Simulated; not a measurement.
Take KZnF3 in the cubic perovskite structure (space group Pm-3m, No. 221) as the base.

```yaml
crystal:
  lattice:
    - [4.05228, 0.00000, 0.00000]
    - [0.00000, 4.05228, 0.00000]
    - [0.00000, 0.00000, 4.05228]
  atoms:
    - { symbol: K, position: [0.00000, 0.00000, 0.00000] }
    - { symbol: Zn, position: [0.50000, 0.50000, 0.50000] }
    - { symbol: F, position: [0.50000, 0.00000, 0.50000] }
    - { symbol: F, position: [0.00000, 0.50000, 0.50000] }
    - { symbol: F, position: [0.50000, 0.50000, 0.00000] }
```

Cartesian axes are those of the cell as printed.

Computed with PBEsol (plane waves to 420 eV, PAW, no spin-orbit coupling).

It is then changed as follows: tensor shear ε_xy = +0.67 % (engineering shear γ = 0.0134); the atoms relax in the strained cell.

Question: Predict the stress tensor and what it implies for the stiffness.

Answer: Stress of the strained cell less that of the base (GPa, compression positive):
```
   0.01   -0.45    0.00
  -0.45    0.01    0.00
   0.00    0.00    0.00
```

Then −Δσ/γ with γ = 2ε = 0.0134 gives relaxed-ion elastic constants: C66 ≈ 33 GPa.

Stability against distortions was not tested. Many cubic perovskites are stable only at high temperature; tilts and polar distortions were not tested.

The program is a first-principles code.
